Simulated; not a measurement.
Results of r²SCAN (plane waves, PAW) for WCl6 (R-3, No. 148).

Numerical settings: plane-wave cutoff 500 eV, 8×8×8 k mesh, Fermi–Dirac smearing 0.05 eV, no spin polarisation, scalar-relativistic PAW data made under PBE.

Cell (relaxed at this level):

```
WCl6
1.0
    3.12663     1.80516     5.70654
   -3.12663     1.80516     5.70654
    0.00000    -3.61032     5.70654
W Cl
1 6
Direct
  0.00000   0.00000   0.00000
  0.91759   0.62563   0.22459
  0.08241   0.37437   0.77541
  0.22459   0.91759   0.62563
  0.77541   0.08241   0.37437
  0.62563   0.22459   0.91759
  0.37437   0.77541   0.08241
```

What does this level give for the band gap?


- band gap: 1.93 eV (on the SCF k mesh)

Note: the cell comes from a level without a dispersion term, which matters for the spacing of layers, chains or molecules; the volume lies 8 % above that of the published cell; the cell has widely spaced layers and the level no dispersion term, so their spacing and the moduli can rest on weak binding.

Spin–orbit coupling is not included.

The program is a code for electronic structure.
